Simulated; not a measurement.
A computed series for KTaO3: response to strain

The parent structure is KTaO$_{3}$ in the cubic perovskite structure (space group Pm-3m, No. 221; a = 4.024 Å). Axes: x, y, z lie along the cube axes.

Strains are applied to the cell and any free atomic positions relax; under biaxial strain the out-of-plane vector relaxes too.

Level of theory: PBE, no spin-orbit coupling.

Notes on the quantities. energy relative to the base: free energy F.

| variant | energy relative to the base | ratio −ε⊥/ε∥ | band gap | shortest interatomic distance |
|---|---|---|---|---|
| base | 0 meV/atom | – | 2.16 eV | 2.012 Å |
| biaxial strain −2.50 %, plane normal [111], relaxed out of plane | +18 meV/atom | 0.81 | 2.15 eV | 1.993 Å |
| biaxial strain −2.00 %, plane normal [111], relaxed out of plane | +12 meV/atom | 0.80 | 2.16 eV | 1.996 Å |
| biaxial strain −1.50 %, plane normal [111], relaxed out of plane | +6.5 meV/atom | 0.79 | 2.16 eV | 2.000 Å |
| biaxial strain −1.00 %, plane normal [111], relaxed out of plane | +2.9 meV/atom | 0.79 | 2.16 eV | 2.004 Å |
| biaxial strain −0.50 %, plane normal [111], relaxed out of plane | +0.7 meV/atom | – | 2.16 eV | 2.008 Å |

With Ta present, leaving out spin-orbit coupling can change the band edges. No phonon test of stability was made.
